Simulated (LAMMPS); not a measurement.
MD of Si (diamond structure) at zero pressure, 1000 atoms, as a crystal; each row is its own run.

Method: classical MD, pair style meam, file AlSiMgCuFe.meam; code LAMMPS.

| T (K) | volume (Å³/atom) |
|---|---|
| 200 | 20.183 |
| 300 | 20.264 |
| 760 | 20.660 |
| 1010 | 20.895 |
| 1270 | 21.150 |
| 1770 | 21.695 |
| 2020 | 22.014 |

### Question
Fit a straight line, y = a + b x, to these rows (x is the first column, y the second) and predict the run at x = 1520.

### Answer
Least squares gives a = 19.938 and b = 0.0009957. At x = 1520 the fit predicts 21.451 Å³/atom. The run itself gave 21.413 ± 0.002 Å³/atom, so the fit is 0.18 % high.

Caution (rows 1520; 1770; 2020): this crystal lies over the melting point of about 1410 K that MEAM AlSiMgCuFe.meam gives, so it is superheated.
